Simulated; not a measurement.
## What isotropic strain −0.91 % does to B

The parent structure is a hypothetical dense form of B at zero pressure (space group Cmce, No. 64; a = 2.938 Å, b = 5.324 Å, c = 3.264 Å), not the icosahedral, semiconducting boron found at ambient conditions.

Perturbation: every lattice vector is shortened by 0.91 %, atoms relaxed at fixed cell.

Computed with PBE (PAW; 420 eV plane waves; scalar-relativistic without spin-orbit coupling). Settings: 13×13×10 k-points, 0.05 eV Fermi–Dirac smearing.

| quantity | base | changed | shift |
|---|---|---|---|
| volume per atom | 6.38 Å³ | 6.21 Å³ | -0.17 Å³ |
| shortest interatomic distance | 1.762 Å | 1.747 Å | -0.014 Å |
| energy relative to the base (free energy F) | 0 meV/atom | +4.0 meV/atom | +4.0 meV/atom |
| pressure | 0.0 GPa | 7.6 GPa | +7.6 GPa |
| band gap | zero | zero | – |
| largest internal atomic displacement | – | 0.001 Å | – |

Final structure:

```xyz
4
Lattice="1.4556 -2.6380 0.0000 1.4556 2.6380 0.0000 0.0000 0.0000 3.2342" Properties=species:S:1:pos:R:3 pbc="T T T"
B      1.4556     0.8239     1.9078
B      1.4556    -0.8239     1.3264
B      1.4556    -1.8141     2.9435
B      1.4556     1.8141     0.2907
```

No symmetry-breaking start was tried, so stability is untested.
